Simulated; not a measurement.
Start from SnSe$_{2}$ in the CdI2 type structure (space group P-3m1, No. 164; a = 3.8403 Å, c = 6.0040 Å; layered, stacked along the Cartesian z axis). Axes: x lies along a and z along c of the hexagonal cell.

All numbers come from PBE-D3(BJ) (plane waves to 420 eV, PAW, no spin-orbit coupling), earlier PAW set.

Strains are applied to the cell and any free atomic positions relax; under biaxial strain the out-of-plane vector relaxes too; under stress the whole cell relaxes.

One change was made to it. Results:

```json
[
 {"quantity": "band gap", "base": "0.36 eV", "after": "0.20 eV"},
 {"quantity": "smallest direct gap", "base": "0.82 eV", "after": "1.08 eV"}
]
```

Q: Which change produced these results?
A) isotropic strain −2.36 %
B) biaxial strain −4.57 %, plane normal [001], relaxed out of plane
C) uniaxial strain ε_xx = −1.13 %
D) uniaxial stress, 1 GPa tension along x
E) uniaxial strain ε_yy = +1.23 %

A: A, isotropic strain −2.36 %. For comparison, the band gap in the other runs: uniaxial strain ε_yy = +1.23 % gives 0.34 eV; uniaxial strain ε_xx = −1.13 % gives 0.35 eV; biaxial strain −4.57 %, plane normal [001], relaxed out of plane gives 0.26 eV; uniaxial stress, 1 GPa tension along x gives 0.25 eV.

Beyond what the load breaks, stability against distortions was not tested. A zero or small gap of SnSe2 under isotropic strain −2.36 %, SnSe2 under biaxial strain −4.57 %, plane normal [001], relaxed out of plane and SnSe2 under uniaxial stress, 1 GPa tension along x can be the functional's error rather than a property of the material.

The program is a quantum-chemistry and plane-wave code.
